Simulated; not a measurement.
A 143-atom cell of Si vacancy + N on the C site in 6H silicon carbide, charge 0, off equilibrium (a step of a relaxation). These are PBE, PAW (plane waves to 420 eV) values and carry that method's errors. 2×2×1 shifted k-points, spin-polarised from a moment of 1 μB. The relaxation began from the geometry relaxed at this charge on fewer k-points.

```
143
Lattice="9.285 0.000 0.000 0.000 10.721 0.000 0.000 0.000 15.186" Properties=species:S:1:pos:R:3 pbc="T T T"
Si     0.000     0.004     7.602
Si     0.005    -0.012    15.174
Si     0.000     1.789    12.648
Si    -0.002     3.524     5.080
Si     0.000     3.582    10.126
Si     1.506     0.911     5.083
Si     1.548     0.900    10.125
Si     1.547     2.685     7.602
Si     1.555     2.682    15.166
Si     1.535     4.465     2.542
Si     1.547     4.474    12.646
C      0.007    -0.212     1.824
C      0.000     0.009     9.503
N     -0.001     1.779     4.683
C      0.000     1.787    14.561
C     -0.001     3.582     6.976
C      0.000     3.580    12.023
C      1.553     0.892     6.976
C      1.548     0.899    12.021
C      1.713     2.758     1.829
C      1.549     2.691     9.503
C      1.531     4.432     4.437
C      1.545     4.475    14.538
Si     0.000     5.366     7.601
Si     0.000     5.360    15.178
Si     0.000     7.149     2.530
Si     0.001     7.153    12.653
Si     0.001     8.935     5.062
Si     0.001     8.941    10.125
Si     1.539     6.242     5.064
Si     1.548     6.264    10.126
Si     1.548     8.045     7.593
Si     1.550     8.043    15.185
Si     1.554     9.829     2.538
Si     1.553     9.829    12.645
C     -0.003     5.357     1.901
C      0.001     5.374     9.504
C      0.000     7.141     4.431
C      0.001     7.153    14.554
C      0.000     8.936     6.960
C      0.001     8.941    12.022
C      1.547     6.254     6.961
C      1.549     6.264    12.022
C      1.557     8.026     1.908
C      1.548     8.052     9.496
C      1.534     9.849     4.437
C      1.558     9.827    14.536
Si     3.096     0.004     7.599
Si     3.097    -0.003    15.176
Si     3.071     1.744     2.555
Si     3.098     1.787    12.643
Si     3.094     3.571     5.063
Si     3.096     3.582    10.126
Si     4.643     0.885     5.069
Si     4.643     0.898    10.123
Si     4.642     2.685     7.594
Si     4.644     2.676    15.175
Si     4.641     4.470     2.534
Si     4.643     4.471    12.653
C      3.102    -0.016     1.901
C      3.096     0.008     9.501
C      3.072     1.778     4.443
C      3.101     1.781    14.535
C      3.095     3.575     6.961
C      3.096     3.581    12.023
C      4.643     0.894     6.964
C      4.643     0.896    12.017
C      4.645     2.681     1.899
C      4.643     2.690     9.498
C      4.641     4.465     4.433
C      4.643     4.468    14.554
Si     3.095     5.365     7.594
Si     3.092     5.356    15.185
Si     3.097     7.147     2.537
Si     3.096     7.150    12.653
Si     3.087     8.943     5.065
Si     3.097     8.940    10.123
Si     4.643     6.259     5.064
Si     4.643     6.261    10.125
Si     4.643     8.045     7.591
Si     4.644     8.037    15.185
Si     4.644     9.818     2.531
Si     4.644     9.829    12.650
C      3.093     5.359     1.909
C      3.095     5.371     9.498
C      3.087     7.143     4.436
C      3.096     7.147    14.553
C      3.095     8.937     6.960
C      3.098     8.938    12.020
C      4.643     6.256     6.960
C      4.644     6.260    12.025
C      4.642     8.035     1.908
C      4.643     8.049     9.495
C      4.643     9.821     4.432
C      4.645     9.826    14.550
Si     6.189     0.004     7.600
Si     6.193    -0.002    15.178
Si     6.215     1.747     2.554
Si     6.189     1.787    12.644
Si     6.190     3.572     5.063
Si     6.189     3.582    10.126
Si     7.778     0.912     5.084
Si     7.737     0.900    10.125
Si     7.737     2.685     7.602
Si     7.731     2.688    15.169
Si     7.739     4.469     2.540
Si     7.738     4.475    12.646
C      6.188    -0.016     1.902
C      6.189     0.009     9.501
C      6.212     1.778     4.443
C      6.187     1.782    14.535
C      6.190     3.575     6.961
C      6.190     3.581    12.023
C      7.732     0.892     6.976
C      7.738     0.899    12.021
C      7.568     2.771     1.828
C      7.737     2.691     9.504
C      7.751     4.434     4.437
C      7.740     4.477    14.537
Si     6.190     5.365     7.594
Si     6.193     5.359    15.186
Si     6.186     7.152     2.537
Si     6.191     7.151    12.653
Si     6.199     8.944     5.065
Si     6.189     8.940    10.124
Si     7.745     6.242     5.064
Si     7.738     6.264    10.125
Si     7.738     8.046     7.593
Si     7.738     8.045    15.186
Si     7.737     9.834     2.538
Si     7.736     9.829    12.646
C      6.184     5.372     1.910
C      6.191     5.371     9.498
C      6.198     7.145     4.437
C      6.191     7.149    14.553
C      6.191     8.938     6.961
C      6.189     8.938    12.020
C      7.738     6.255     6.961
C      7.738     6.264    12.022
C      7.731     8.032     1.908
C      7.738     8.052     9.496
C      7.753     9.850     4.438
C      7.733     9.828    14.537
```

Which atoms (counted from 1) feel the largest forces, and how much energy is released by the end of this relaxation?


```tsv
atom	Fx	Fy	Fz	size (eV/Å)
Si50	0.25	0.24	-0.17	0.39
Si98	-0.22	0.26	-0.16	0.38
C68	-0.04	-0.24	0.17	0.29
N14	0.00	0.10	-0.23	0.25
```
Relaxation lowers the energy by 0.027 eV.
